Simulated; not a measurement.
## What Si → Mg does to SiC

Base system: SiC in the zinc blende structure (space group F-43m, No. 216; a = 4.357 Å).

Perturbation: full substitution Si → Mg; the structure is relaxed again.

Computed with r2SCAN (PAW; 500 eV plane waves; no SOC), earlier PAW set. Settings: 16×16×16 k-points, 0.05 eV Fermi–Dirac smearing, for the changed cell.

The volume per atom grows by 5.668 Å³ (10.34 Å³ → 16.00 Å³) and the density falls by 1.34 g/cm³ to 1.88 g/cm³. The lattice parameter a grows by 0.683 Å (4.357 Å → 5.040 Å) and the shortest interatomic distance grows by 0.296 Å (1.886 Å → 2.182 Å). The band gap becomes zero (base: 1.71 eV).

Whether these cells are dynamically stable was not tested. As relaxed here, MgC is a hypothetical phase, not in the database extracts checked. All final runs are without spin polarisation.
